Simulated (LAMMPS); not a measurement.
Melts of Mo (bcc) cooled to 300 K at several rates.

All values are model results, not measurements: classical MD, pair style meam, file library.meam (library.meam-Mo), run in LAMMPS.

```json
[
 {"cooling rate (K/s)": "3e+12", "energy above the crystal": "-0.079 eV/atom", "state": "glass", "density": "8.65 g/cm³ (one sample)", "coordination number": "7.52 (counted to 3.18 Å)", "rough cost": "60 core-minutes"},
 {"cooling rate (K/s)": "1e+13", "energy above the crystal": "-0.060 eV/atom", "state": "glass", "density": "8.75 g/cm³ (one sample)", "coordination number": "7.67 (counted to 3.18 Å)", "rough cost": "16 core-minutes"},
 {"cooling rate (K/s)": "1e+14", "energy above the crystal": "-0.037 eV/atom", "state": "glass", "density": "8.69 g/cm³ (one sample)", "coordination number": "7.47 (counted to 3.18 Å)", "rough cost": "4 core-minutes"}
]
```

Costs are rough and include melting and analysis.

Caution: the potential MEAM library.meam-Mo is a first-neighbour MEAM set with a 4 Å cutoff, used here without a parameter file and away from the static properties it was fitted to. The negative energies (relaxed glass against relaxed bcc crystal) mean that this model wrongly makes the glass more stable than bcc, the true ground state of Mo. Its glasses are also far too open, at about 18 Å³ per atom against 15.6 Å³ in the crystal. Don't take these energies, densities or coordination numbers as those of real glassy Mo.
